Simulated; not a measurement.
zinc blende AlN, (001) cell (AlN held in this type, which need not be the stable form), on its own PBE lattice.

```yaml
crystal:
  lattice:
    - [3.11347, 0.00000, 0.00000]
    - [0.00000, 3.11347, 0.00000]
    - [0.00000, 0.00000, 4.40308]
  atoms:
    - { symbol: Al, position: [0.00000, 0.00000, 0.00000] }
    - { symbol: N, position: [0.50000, 0.00000, 0.25000] }
    - { symbol: Al, position: [0.50000, 0.50000, 0.50000] }
    - { symbol: N, position: [0.00000, 0.50000, 0.75000] }
```

Values marked by level come from PBE (plane waves to 420 eV, PAW); r2SCAN (plane waves to 500 eV, PAW); HSE06 (plane waves to 420 eV, PAW). Geometries and values that name no level are of the first. Spin–orbit coupling is left out; PBE gaps are too small against experiment. Its k-point mesh 10×10×7, Fermi–Dirac width 0.01 eV. HSE06 ran on meshes of its own (6×6×5); its edges and gaps are taken over the mesh and over extra points off it, mostly where PBE has its edges.

All levels ran on one geometry.

| level | mesh | gap (eV) | valence edge over the mean potential (eV) | conduction edge (eV) |
|---|---|---|---|---|
| PBE | 10×10×7 | 3.31 | 3.43 | 6.75 |
| r2SCAN | 10×10×7 | 3.92 | 3.17 | 7.09 |
| HSE06 | 6×6×5 | … | … | … |

Task: Fill in the missing entries.

Result: 
- HSE06, gap (eV): 4.53
- HSE06, valence edge over the mean potential (eV): 2.50
- HSE06, conduction edge (eV): 7.03
